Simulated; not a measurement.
# Cs2AgBiBr6, response to strain

The reference is Cs2AgBiBr6 (space group Fm-3m, No. 225; a = 10.9963 Å).

Strains are applied to the cell and any free atomic positions relax.

Calculations: LDA (plane waves to 420 eV, PAW, spin-orbit coupling left out).

```
isotropic strain (%)  pressure (GPa)
--------------------  --------------
-3                               3.8
-2.25                              ?
-1.5                             1.7
-0.75                            0.8
0                                0.0
```

Task: Fit P = P₀ − Bδ + Cδ² with δ = (1 + ε)³ − 1 to the rows shown and predict the withheld row.

Result: Least squares on the printed values gives P₀ = 0.0 GPa, B = 33.1 GPa, C = 120 GPa (largest residual 0.0 GPa); this predicts 2.7 GPa, and the run gives 2.7 GPa, in agreement.

No phonon test of stability was made.

The program is a quantum-chemistry and plane-wave code.
